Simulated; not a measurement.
A relaxed cell of amorphous hafnia (Hf$_{16}$O$_{32}$) (8.24 g/cm³) is scaled in volume and its atoms relax again. Method: PBE, scalar-relativistic without spin-orbit coupling (plane waves to 420 eV, PAW). Sampling: one k-point at (1/4, 1/4, 1/4); Fermi-Dirac width 0.02 eV; no spin polarisation.

Preparation: random packing, a CHGNet melt and quench, and a DFT relaxation. O atoms were pushed apart under 1.9 Å during the dynamics, to hinder bonds among them. The hot cell started wider than the set density and was brought back towards it in steps. It is the lowest in DFT energy of 4 quenches. It is a model cell: composition and starting density were chosen by hand, and all elements were melted together. No dispersion term was used. Its density started from a set value of 8.24 and ended at 8.24 g/cm³. Cooling (nominally 120 K/ps over its main leg) ran many orders faster than in experiment, which tends to leave more defects and strain. Values belong to this one cell and scatter from quench to quench. The volume was held where the preparation left it and the shape relaxed, at a PBE pressure of -3.5 GPa (tension). Stress components on the final sampling reach 3.6 GPa.

Cut-offs for bonds: Hf-Hf 3.34 Å, Hf-O 2.82 Å, O-O 1.58 Å. Two cations that share two anions don't count as bonded, nor two that share one unless they lie closer than Hf-Hf 3.25 Å.

Unscaled, the mean coordination (metal atoms count anions alone where O, N, F or Cl are present) is Hf 6.12, O 3.06.

### Question
Give density, energy change, pressure and coordination after each scaling.

### Answer

| volume change | density (g/cm3) | energy change (meV/atom) | pressure (GPa) | coordination Hf | coordination O |
|---|---|---|---|---|---|
| -9 % | 9.05 | -11 | 2.9 | 6.38 | 3.19 |
| +3 % | 8.00 | +12 | -5.8 | 6.06 | 3.03 |
